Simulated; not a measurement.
Consider HfB₂ (space group P6/mmm, No. 191; a = 3.1457 Å, c = 3.4863 Å; relaxed with 0.1 eV smearing). Axes: x lies along a and z along c of the hexagonal cell.

Calculations: PBE (plane waves to 420 eV, PAW, scalar-relativistic without spin-orbit coupling).

For the base:

Shortest interatomic distance: 181.6 pm

Perturbation: the cell is stretched by 2.00 % along x with no lateral relaxation, atoms relaxed at fixed cell.

### Question
Predict the new energy relative to the base, shortest interatomic distance and stress.

### Answer
The energy goes up by 7.1 meV/atom; the shortest interatomic distance drops by 0.3 pm to 181.3 pm; the stress (xx, yy, zz, yz, xz, xy; compression positive) is (-11.1, -1.2, -2.3, 0.0, 0.0, 0.0) GPa.

The cells carry an imposed strain or load. Stability against distortions was not tested. The final runs are not spin-polarised.

The program is an electronic-structure code.
